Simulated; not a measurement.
Start of a relaxation of Pb(S,Se,Te) alloy cell Pb8S3SeTe4 (rock salt start), prepared with a machine-learned potential:

```xyz
16
Lattice="-0.0011 6.3188 6.3188 6.3223 -0.0004 6.3181 6.3223 6.3181 -0.0004" Properties=species:S:1:pos:R:3 pbc="T T T"
Pb     0.1478    -0.0654    -0.0004
Pb     3.2173     3.0336    -0.1256
Pb     3.1612    -0.1527     3.0066
Pb     6.4700     3.1585     3.0934
Pb    -0.1483     3.1598     3.2249
Pb     3.1605     6.4709     3.3117
Pb     3.1044     3.2847     6.4439
Pb     6.1740     6.3837     6.3187
Te     3.1609     3.1591     3.1591
Te     6.3220     6.3182     3.1590
Se     6.3220     3.1589     6.3182
Te     9.4831     6.3180     6.3180
S      3.1603     6.3186     6.3186
S      6.3215     9.4776     6.3184
Te     6.3215     6.3184     9.4776
S      9.4826     9.4774     9.4774
```

Method: PBE (plane waves to 420 eV, PAW). Scalar-relativistic, without spin–orbit coupling. Its k-point mesh 4×4×4, Fermi–Dirac width 0.01 eV.

Held fixed: nothing of the cell; free forces relaxed under 0.03 eV/Å.

### Question
What does it relax into, and how much energy is released?

### Answer
The energy falls by 0.046 eV, and the end has space group C2/m, which the start had and the run cannot lower.

```xyz
16
Lattice="0.0004 6.3246 6.3246 6.3246 -0.0014 6.3265 6.3246 6.3265 -0.0014" Properties=species:S:1:pos:R:3 pbc="T T T"
Pb     0.1141    -0.0484    -0.0001
Pb     3.1974     3.0703    -0.0937
Pb     3.1623    -0.1206     3.0433
Pb     6.4387     3.1624     3.1141
Pb    -0.1139     3.1624     3.2107
Pb     3.1625     6.4455     3.2815
Pb     3.1273     3.2545     6.4185
Pb     6.2106     6.3732     6.3249
Te     3.1624     3.1624     3.1624
Te     6.3247     6.3257     3.1617
Se     6.3247     3.1617     6.3257
Te     9.4870     6.3249     6.3249
S      3.1626     6.3247     6.3247
S      6.3249     9.4880     6.3240
Te     6.3249     6.3240     9.4880
S      9.4872     9.4873     9.4873
```
